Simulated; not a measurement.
Here is the system:

```yaml
crystal:
  lattice:
    - [3.06649, 0.00000, 0.00000]
    - [-1.53324, 2.54593, 0.00000]
    - [0.00000, 0.00000, 4.65400]
  atoms:
    - { symbol: Ti, position: [0.32535, 0.65070, 0.75000] }
    - { symbol: Ti, position: [0.67465, 0.34930, 0.25000] }
```

No spin polarisation.

All numbers come from DFT with PBE, PAW potentials and a 420 eV plane-wave cutoff, spin-orbit coupling left out. k-mesh 23×23×13 (Γ-centred); smearing 0.1 eV (Fermi–Dirac).

Problem. Estimate the stress (xx, yy, zz, yz, xz, xy; compression positive).

Solution. (-5.9, -3.8, -3.3, 0.0, 0.0, 0.0) GPa.

Problem. What band gap does the calculation give?

Solution. Zero.

No symmetry-breaking start was tried, so stability is untested. The cell is hcp titanium stretched by 4.3% along x, with the other cell strains held at zero and the atoms relaxed. No spin polarisation for Ti.
